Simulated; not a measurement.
A computed series for Ca3SnO: response to strain

Base system: Ca3SnO in the anti-perovskite structure (space group Pm-3m, No. 221).

```
CELL_PARAMETERS angstrom
      4.77454     0.00000     0.00000
      0.00000     4.77454     0.00000
      0.00000     0.00000     4.77454
ATOMIC_POSITIONS crystal
  Ca 0.50000 0.00000 0.50000
  Ca 0.00000 0.50000 0.50000
  Ca 0.50000 0.50000 0.00000
  Sn 0.00000 0.00000 0.00000
  O  0.50000 0.50000 0.50000
```

Cartesian axes are those of the cell as printed.

Strains are applied to the cell and any free atomic positions relax; under biaxial strain the out-of-plane vector relaxes too; under stress the whole cell relaxes.

All numbers come from PBEsol, spin-orbit coupling left out.

Notes on the quantities. energy relative to the base: free energy F.

```json
[
 {"change": "base", "energy relative to the base": "0 meV/atom", "shortest interatomic distance": "2.387 Å", "space group": "Pm-3m (No. 221)"},
 {"change": "biaxial strain −1.99 %, plane normal [001], relaxed out of plane", "energy relative to the base": "?", "shortest interatomic distance": "2.340 Å", "space group": "P4/mmm (No. 123)"},
 {"change": "biaxial strain −4.77 %, plane normal [110], relaxed out of plane", "energy relative to the base": "?", "shortest interatomic distance": "?", "space group": "Cmmm (No. 65)"},
 {"change": "uniaxial stress, 0.5 GPa tension along z", "energy relative to the base": "+0.2 meV/atom", "shortest interatomic distance": "2.385 Å", "space group": "P4/mmm (No. 123)"}
]
```

Question: Some entries are withheld; estimate them.

Answer: 
- biaxial strain −1.99 %, plane normal [001], relaxed out of plane, energy relative to the base: +7.6 meV/atom
- biaxial strain −4.77 %, plane normal [110], relaxed out of plane, energy relative to the base: +50 meV/atom
- biaxial strain −4.77 %, plane normal [110], relaxed out of plane, shortest interatomic distance: 2.273 Å

Stability under load was not tested beyond the relaxation. The final runs are not spin-polarised.
